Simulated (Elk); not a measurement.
Worked example: self-consistent single point of CsBr (Pm-3m, 2 atoms in the cell) in Elk.

Method: LDA (PW92), all-electron FP-LAPW, Elk's shipped species files, default APW+lo basis (Elk).

```yaml
crystal:
  lattice:
    - [4.33816, 0.00000, 0.00000]
    - [0.00000, 4.33816, 0.00000]
    - [0.00000, 0.00000, 4.33816]
  atoms:
    - { symbol: Cs, position: [0.00000, 0.00000, 0.00000] }
    - { symbol: Br, position: [0.50000, 0.50000, 0.50000] }
```

Reference input (self-consistent single point, DFT, PBE, all-electron FP-LAPW, Elk's shipped species files, default APW+lo basis): xctype = 20; stype = 0; swidth = 0.0001 Ha; ngridk = 6 6 6; maxscl = 100. This run's input differs from it in these lines:

```diff
@@ -2,5 +2,2 @@
   0
-
-xctype
-  20
```

Output, abridged:

```
│ Self-consistent loop started │
│ Loop number : 1 │
 total energy                :     -10395.7157809
│ Loop number : 2 │
 total energy                :     -10395.6463443
RMS change in Kohn-Sham potential (target) :   0.1051194660     (  0.1000000000E-05)
Absolute change in total energy (target)   :   0.6943664089E-01 (  0.1000000000E-03)
│ Loop number : 3 │
 total energy                :     -10395.0301613
RMS change in Kohn-Sham potential (target) :   0.9455510452E-01 (  0.1000000000E-05)
Absolute change in total energy (target)   :   0.6335421120     (  0.1000000000E-03)
│ Loop number : 4 │
   [... lines left out ...]
Absolute change in total energy (target)   :   0.1505224584E-02 (  0.1000000000E-03)
│ Loop number : 13 │
 total energy                :     -10387.6830810
RMS change in Kohn-Sham potential (target) :   0.4602598609E-06 (  0.1000000000E-05)
Absolute change in total energy (target)   :   0.3840943918E-03 (  0.1000000000E-03)
│ Loop number : 14 │
 total energy                :     -10387.6831047
RMS change in Kohn-Sham potential (target) :   0.9982633715E-07 (  0.1000000000E-05)
Absolute change in total energy (target)   :   0.7224963156E-04 (  0.1000000000E-03)
Convergence targets achieved

│ Loop number : 15 │

Energies :
 Fermi                       :     0.362443950469E-01
 total energy                :     -10387.6831052

Density of states at Fermi energy :   0.8420346736E-05
 (states/Hartree/unit cell)

Estimated indirect band gap :   0.1477576210
 from k-point     10 to k-point      1
Estimated direct band gap   :   0.1480117180
 at k-point      1

Charges :
 core                        :    54.00000000
 valence                     :    36.00000000
 interstitial                :    3.529546700
 muffin-tins (core leakage)
  species :    1 (Cs)
   atom    1                 :    52.99699777     (  0.1256125413E-04)
  species :    2 (Br)
   atom    1                 :    33.47345553     (  0.2371997109E-04)
 total in muffin-tins        :    86.47045330
 total calculated charge     :    89.98719963
 total charge                :    90.00000000
 error                       :   0.1280037262E-01

│ Self-consistent loop stopped │
```

The run converged in 15 iterations. The count includes the last loop, which Elk runs after its targets are met. Against the reference run the gap on the mesh goes from 4.434 to 4.021 eV.

The starting cell comes from a database of computed structures (which also holds hypothetical and non-ambient phases and stackings), without a prior relaxation at this level. Its lattice was rescaled by a random factor within 2.5 % of one. Values depend on the basis (sphere radii, cutoffs, local orbitals), which need not be converged.
